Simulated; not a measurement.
A set of related cells and their band gap.

Cell A: SiC4 (Fd-3m), 10 atoms in the cell; this is a structure built by hand that this text hasn't matched to a measured one, k-point mesh 6×6×6 on the run's own vectors.
```
CELL_PARAMETERS angstrom
      0.00000     5.62912     5.62912
      5.62912     0.00000     5.62912
      5.62912     5.62912     0.00000
ATOMIC_POSITIONS crystal
  Si 0.00000 0.00000 0.00000
  Si 0.25000 0.25000 0.25000
  C  0.09361 0.09361 0.09361
  C  0.15639 0.15639 0.15639
  C  0.09361 0.71916 0.09361
  C  0.15639 0.53084 0.15639
  C  0.09361 0.09361 0.71916
  C  0.15639 0.15639 0.53084
  C  0.71916 0.09361 0.09361
  C  0.53084 0.15639 0.15639
```

Cell B: SiC4 (Pn-3m), 10 atoms in the cell; this is a structure built by hand that this text hasn't matched to a measured one, k-point mesh 6×6×6 on the run's own vectors.
```
CELL_PARAMETERS angstrom
      5.63490     0.00000     0.00000
      0.00000     5.63490     0.00000
      0.00000     0.00000     5.63490
ATOMIC_POSITIONS crystal
  Si 0.00000 0.00000 0.00000
  Si 0.50000 0.50000 0.50000
  C  0.18727 0.18727 0.18727
  C  0.31273 0.31273 0.31273
  C  0.18727 0.81273 0.81273
  C  0.31273 0.68727 0.68727
  C  0.81273 0.18727 0.81273
  C  0.68727 0.31273 0.68727
  C  0.81273 0.81273 0.18727
  C  0.68727 0.68727 0.31273
```

All numbers come from an electronic-structure code, plane waves with PAW, the program's default PAW set, cutoff 420 eV, 500 eV for r2SCAN. The structures are at rest with PBE; other levels are single points on them. HSE06 runs on coarser k-point meshes, its gaps mended by the PBE difference between the two meshes. Neutral cells; Fermi-Dirac smearing of at most 0.05 eV in the solids, energies taken to zero width. The lattices are those relaxed with PBE, so at other levels the solids can be strained, which adds to the spread. The structures are the rest points that the relaxations reached, not proven lowest. A dispersion term ran beside these levels; it doesn't touch the electrons. Gaps are highest filled to lowest empty Kohn-Sham level on the run's k-point mesh, states of defects and surfaces included; edges off the mesh make the true gap smaller, and under 0.08 eV counts as none.

**Question.** Give the band gap (eV) at the level r2SCAN, cell by cell.

**Answer.** 
```
system           r2SCAN
------  ---------------
A         4.15 (direct)
B       3.81 (indirect)
```

With r2SCAN the value of A exceeds that of B by 0.34 eV.

**Question.** And at the other levels?

**Answer.** 
| system | PBE | HSE06 |
|---|---|---|
| A | 3.83 (direct) | 4.99 |
| B | 3.57 (indirect) | 4.65 |

With PBE the value of A exceeds that of B by 0.26 eV. With HSE06 the value of A exceeds that of B by 0.34 eV.
